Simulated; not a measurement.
## LiF, response to strain

Take LiF in the rock salt structure (space group Fm-3m, No. 225; a = 4.0079 Å) as the base. Axes: x, y, z lie along the cube axes.

Strains are applied to the cell and any free atomic positions relax.

Computed with PBEsol/PAW, spin-orbit coupling left out.

Notes on the quantities. pressure: mean of the normal stresses, compression positive.

```csv
change,electron mass,pressure,band gap
base,0.88 mₑ (at Γ),-0.01 GPa,9.05 eV
uniaxial strain ε_zz = −3.00 %,0.90 mₑ (at Γ),2.48 GPa,9.30 eV
uniaxial strain ε_zz = −2.50 %,0.90 mₑ (at Γ),2.02 GPa,9.26 eV
uniaxial strain ε_zz = −2.00 %,0.90 mₑ (at Γ),1.57 GPa,9.21 eV
uniaxial strain ε_zz = −1.00 %,0.89 mₑ (at Γ),0.75 GPa,9.13 eV
uniaxial strain ε_zz = −0.50 %,0.89 mₑ (at Γ),0.36 GPa,9.09 eV
uniaxial strain ε_zz = +0.50 %,0.88 mₑ (at Γ),-0.36 GPa,9.00 eV
uniaxial strain ε_zz = +1.50 %,0.87 mₑ (at Γ),-1.02 GPa,8.90 eV
uniaxial strain ε_zz = +2.00 %,0.87 mₑ (at Γ),-1.33 GPa,8.84 eV
uniaxial strain ε_zz = +3.00 %,0.87 mₑ (at Γ),-1.90 GPa,8.75 eV
```

Masses are band curvatures over ±0.01 Å⁻¹ around the edge. No phonon test of stability was made.
